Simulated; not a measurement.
Consider interstitial H in monoclinic ZrO2 strained by -1.5 % along x and y, z held, charge state +1. Level of theory: PBE, PAW (plane waves to 420 eV).

Settings: 96 host sites, the strained lattice (strain from the relaxed PBE one, atoms relaxed), the Γ point alone, smearing 0.01 eV, spin-restricted, no image-charge correction. No zero-point or tunnelling terms. The charge state is imposed; whether it is stable for some Fermi level was not computed. Sites that were not tried may lie lower. The start lies 0.032 eV above the lowest site run (PBE).

Barriers: single points on a 2×2×2 k-point mesh shifted by half a step at the bands' geometries.

Relaxed starting cell (atoms counted from 1):

```xyz
97
Lattice="10.2230 0.0000 0.0000 0.0000 10.3263 0.0000 -1.7800 0.0000 10.6048" Properties=species:S:1:pos:R:3 pbc="T T T"
Zr     0.9073     2.4283     3.6888
Zr    -0.0976     2.3598     9.0589
Zr     0.7891     7.5227     3.7594
Zr    -0.1023     7.5122     9.0654
Zr     5.8957     2.3588     3.7620
Zr     5.0000     2.3580     9.0736
Zr     5.8856     7.4817     3.7502
Zr     5.0103     7.5197     9.0630
Zr     3.4736     2.7985     1.5032
Zr     2.5476     2.8020     6.8259
Zr     3.4420     7.9602     1.5314
Zr     2.5562     7.9601     6.8362
Zr     8.5619     2.7847     1.5397
Zr     7.6389     2.8118     6.8723
Zr     8.5603     7.9618     1.5214
Zr     7.6670     7.9585     6.8413
Zr     3.0141     4.9552     4.1879
Zr     2.1126     4.9411     9.4780
Zr     3.0047    10.0898     4.1815
Zr     2.1120    10.0943     9.4926
Zr     8.1106     4.9293     4.1924
Zr     7.2118     4.9380     9.5000
Zr     8.0032    10.0108     4.1603
Zr     7.2219    10.1013     9.4829
Zr     1.2412     0.2108     1.0939
Zr     0.3494     0.1932     6.4618
Zr     1.2316     5.3937     1.0977
Zr     0.3399     5.3849     6.4084
Zr     6.3480     0.2139     1.1022
Zr     5.4451     0.2258     6.4221
Zr     6.3583     5.3755     1.1092
Zr     5.4591     5.3823     6.4254
O     -0.5594     1.0559     4.5465
O     -1.3121     0.9117     9.8128
O     -0.4285     6.0730     4.5085
O     -1.3236     6.0761     9.8265
O      4.7015     0.8894     4.5062
O      3.8052     0.8917     9.8117
O      4.6971     6.0468     4.5184
O      3.8134     6.0549     9.8059
O      4.6633     4.2574     0.7769
O      3.7547     4.2654     6.1001
O      4.6502     9.4189     0.7919
O      3.7407     9.4387     6.0950
O      9.7683     4.2436     0.7991
O      8.8809     4.2289     6.0820
O      9.7734     9.4065     0.7656
O      8.8751     9.4065     6.0443
O      4.1958     3.4715     3.4377
O      3.3012     3.4671     8.7360
O      4.1971     8.6233     3.4454
O      3.3115     8.6369     8.7414
O      9.3301     3.4448     3.4672
O      8.4305     3.4921     8.7420
O      9.3394     8.7083     3.4162
O      8.4424     8.6615     8.7189
O      0.0396     1.6546     1.8824
O     -0.8781     1.6591     7.1566
O      0.0192     6.8372     1.8685
O     -0.8722     6.8232     7.1690
O      5.1579     1.6869     1.8456
O      4.2380     1.6784     7.1532
O      5.1281     6.8174     1.8589
O      4.2525     6.8502     7.1518
O      1.4362     3.8527     5.1573
O      0.5368     3.8394    10.4684
O      1.3927     9.0249     5.1696
O      0.5337     8.9949    10.4755
O      6.5259     3.8290     5.1909
O      5.6444     3.8287    10.4893
O      6.4981     8.9762     5.1734
O      5.6463     8.9969    10.4774
O      2.8165     1.3224     0.1045
O      1.8511     1.3205     5.3791
O      2.8111     6.4837     0.1138
O      1.9186     6.5003     5.4140
O      7.9268     1.3183     0.1253
O      7.0544     1.3185     5.4189
O      7.9264     6.4832     0.1210
O      7.0362     6.4751     5.4219
O      2.4027     1.2485     2.7508
O      1.4748     1.2418     8.0612
O      2.3583     6.4134     2.7675
O      1.4741     6.4168     8.0672
O      7.4738     1.2207     2.7781
O      6.5734     1.2614     8.0766
O      7.4825     6.4078     2.7699
O      6.5895     6.4176     8.0766
O      1.8791     3.9016     2.5088
O      0.9747     3.8982     7.8100
O      1.8686     9.0672     2.5229
O      0.9719     9.0609     7.8321
O      6.9949     3.8895     2.5350
O      6.0743     3.9097     7.8474
O      6.9552     9.0327     2.5200
O      6.0908     9.0707     7.8229
H      9.0541     1.7939     4.7565
```
Cell charge +1.

End state 1 differs by these moves (Å; atoms that move under 0.08 Å are left out):

| atom | element | Δx | Δy | Δz |
|---|---|---|---|---|
| 1 | Zr | -0.10 | -0.08 | 0.04 |
| 14 | Zr | -0.14 | 0.03 | -0.04 |
| 23 | Zr | 0.11 | 0.10 | 0.03 |
| 26 | Zr | 0.06 | -0.06 | -0.10 |
| 33 | O | 0.18 | -0.20 | -0.07 |
| 34 | O | 0.04 | -0.05 | -0.10 |
| 48 | O | -0.03 | 0.11 | 0.12 |
| 55 | O | -0.04 | -0.09 | 0.05 |
| 56 | O | -0.04 | -0.06 | 0.05 |
| 57 | O | 0.01 | 0.04 | -0.08 |
| 58 | O | 0.11 | 0.21 | -0.18 |
| 74 | O | 0.09 | -0.01 | 0.03 |
| 97 | H | 0.75 | 0.87 | 1.75 |

Problem. Give the forward and backward barriers to end state 1 at the level PBE, PAW.

Solution. forward 0.32 eV, backward 0.35 eV; at the saddle point atom 97 has neighbours O at 1.18, O at 1.26; Zr at 2.12 Å. The saddle point's order was not checked.
